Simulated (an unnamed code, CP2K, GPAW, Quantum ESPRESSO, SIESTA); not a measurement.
MgCd3 (Imm2, 4 atoms in the cell) computed with different codes at matched settings

Self-consistent single point.

```xyz
4
Lattice="-1.5934 5.0869 2.6590 1.5934 -5.0869 2.6590 1.5934 5.0869 -2.6590" Properties=species:S:1:pos:R:3 pbc="T T T"
Mg     0.0000     0.0000     3.5399
Cd     1.5934     0.0000     0.8974
Cd     1.5934     2.5296     2.6562
Cd     1.5934    -2.5296     2.6562
```

Shared settings, as the unnamed code writes them: kpoints.mp_grid.grid = 7 7 7; scf.occupations.method = fermi_dirac; scf.occupations.width = 0.05 eV. Potentials and cutoffs stand in the table.

| code | model | pressure (GPa) | largest force (eV/Å) | cutoff |
|---|---|---|---|---|
| SIESTA | LDA PW92, numerical atomic orbitals DZP, PseudoDojo LDA standard norm-conserving potentials (rewritten from UPF to PSML) | -10.22 | 0.164 | grid 350 Ry |
| Quantum ESPRESSO | LDA (PZ), GBRV 1.5 ultrasoft (LDA) pseudopotentials | -4.63 | 0.014 | 40 Ry |
| unnamed code | LDA (PW92), PAW files made with PBE | -4.40 | 0.016 | 420 eV |
| GPAW | LDA (Perdew-Wang 92), GPAW PAW datasets LDA (gpaw-data 1.0.1) | -4.72 | 0.019 | 800 eV |
| CP2K | LDA (Pade form), GPW, DZVP-MOLOPT-SR-GTH basis, GTH-PADE potentials (GTH_POTENTIALS) | -3.17 | – | grid 1000 Ry |

Size of the force on each atom (eV/Å): Sizes of forces hide their directions.

| code | Mg1 | Cd2 | Cd3 | Cd4 |
|---|---|---|---|---|
| SIESTA | 0.035 | 0.034 | 0.164 | 0.164 |
| Quantum ESPRESSO | 0.002 | 0.014 | 0.012 | 0.012 |
| unnamed code | 0.004 | 0.012 | 0.016 | 0.016 |
| GPAW | 0.001 | 0.019 | 0.019 | 0.019 |

A dash marks a value that a program does not give, or that is left out as unsure.

The spread over the programs that give each value: pressure within 7.05 GPa; largest force within 0.150 eV/Å.

SIESTA and CP2K use small atom-centred bases, whose incompleteness enters pressures, forces and empty levels differently from a plane-wave cutoff. The unnamed code's pressure is given at a fixed set of plane waves, as the other plane-wave codes print theirs. The same LDA comes in different parametrisations, which differ slightly. In the pressure, SIESTA (by 5.59) and CP2K (by 1.46) lie more than 1 GPa from the median of the plane-wave programs. In the force vectors, SIESTA (by 0.151) lies more than 0.08 eV/Å from the median of the plane-wave programs.

The starting cell comes from a database of computed structures (which also holds hypothetical and non-ambient phases and stackings), without a prior relaxation at this level. Its lattice was rescaled by a random factor within 2.5 % of one.

Left out of this page: Elk and FLEUR (not drawn, or without a comparable value).

Keys are those of the unnamed code.
